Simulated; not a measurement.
The parent structure is WSi$_{2}$ (space group I4/mmm, No. 139; a = 3.229 Å, c = 7.867 Å).

The other end (x = 1) is Os2W (space group I4/mmm, No. 139; a hypothetical phase, not in the database extracts checked): 15.30 Å³/atom, gap zero; this end may not be an ambient phase.

All numbers come from plane-wave PAW DFT at the PBE level (unnamed code 420 eV), scalar-relativistic without spin-orbit coupling.

Before the change:

```
Property  Value
--------  -----
Band gap   zero
```

Now apply this change: Os replaces 62.5 % of the Si, ordered in a cell of 12 atoms (starting symmetry P4mm) and fully relaxed.

Tabulated Pauling electronegativity and covalent radius: Si 1.90, 1.11 Å; Os 2.20, 1.44 Å.

Starting cell:

```
CELL_PARAMETERS angstrom
     -3.30718     0.00000     0.00000
      0.00000    -3.30718     0.00000
      0.00000     0.00000    16.11467
ATOMIC_POSITIONS crystal
  W  0.00000 0.00000 0.00000
  W  0.50000 0.50000 0.25000
  W  0.00000 0.00000 0.50000
  W  0.50000 0.50000 0.75000
  Si 0.00000 0.00000 0.16729
  Os 0.50000 0.50000 0.41729
  Si 0.00000 0.00000 0.66729
  Os 0.50000 0.50000 0.91729
  Os 0.00000 0.00000 0.33271
  Os 0.50000 0.50000 0.58271
  Si 0.00000 0.00000 0.83271
  Os 0.50000 0.50000 0.08271
```

Q: How does this affect the mixing energy?

A: The mixing energy comes out as -0.21 eV/atom (to 0.01 eV only: unlike meshes or grids) (against an end that may be hypothetical).

Q: What happens to the deviation of the volume from the linear?

A: The deviation of the volume from the linear (Vegard-type) interpolation comes out as -2.6 %.

Q: What does the calculation give for the band gap after the change?

A: The band gap remains zero.

These are small ordered cells, not random alloys; other orderings at the same x differ. Stability against distortions was not tested. The final runs are not spin-polarised. Os2W has a high density of states at the Fermi level and may be magnetic at this level. Under x(Os) = 0.625, 12 atoms, P4mm the cell changed shape so far that it is another structure.
